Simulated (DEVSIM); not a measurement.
Structure: TiN/Al2O3/n-Ge capacitor, at 300 K.

Layer 1 from the left is Al2O3, thickness (nm) 20.0. Layer 2 from the left is Ge, thickness (nm) 520, Nd (cm⁻³) 6.5e17.

Metal gate on the left, work function 4.7 eV. Fixed charge at the semiconductor interface -8.7e10 cm⁻² (in units of +e); no interface traps.

The device is made up for the run: typed textbook-type constants, with dimensions and the other settings drawn at random. Values at 300 K.

Al2O3: gap (eV) 6.8, affinity (eV) 1.35, permittivity 9. Ge: gap (eV) 0.664, affinity (eV) 4, permittivity 16, Nc (cm⁻³) 1.04e19, Nv (cm⁻³) 6e18.

Simulated with DEVSIM: 1D Poisson equation in equilibrium, Boltzmann statistics, complete ionisation; no quantum confinement or tunnelling. Metal contacts follow the ideal Schottky-Mott rule: no Fermi-level pinning, no interface dipoles.

Task: What does the simulation give for the minimum of the low-frequency capacitance, the flat-band voltage?

Result: minimum of the low-frequency capacitance 0.209 μF/cm²; flat-band voltage 0.66 V.
